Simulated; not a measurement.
LiH (Fm-3m), PBEsol, rigid bands: N_v = 1.04e20 cm⁻³ at 300 K and a hole conductivity mass of 0.404 mₑ.

### Question
For 1e16 holes per cm³ at 300 K, place the Fermi level, estimate the Seebeck coefficient of a parabolic band with constant τ, and give mobility and conductivity for τ = 10 fs.

### Answer
The level lies k_BT ln(N_v/p) = 0.239 eV above the valence-band maximum. S ≈ +(k_B/e)[ln(N_v/p) + 5/2] = 1012 μV/K, against 1008 μV/K from the full bands (mean over directions). μ = eτ/m = 43.5 cm²/(V·s) and σ = peμ = 0.0698 S/cm. τ is assumed, not computed.

Band transport and this doping are assumed; polarons and phonon drag are left out. Spin-orbit coupling is left out.
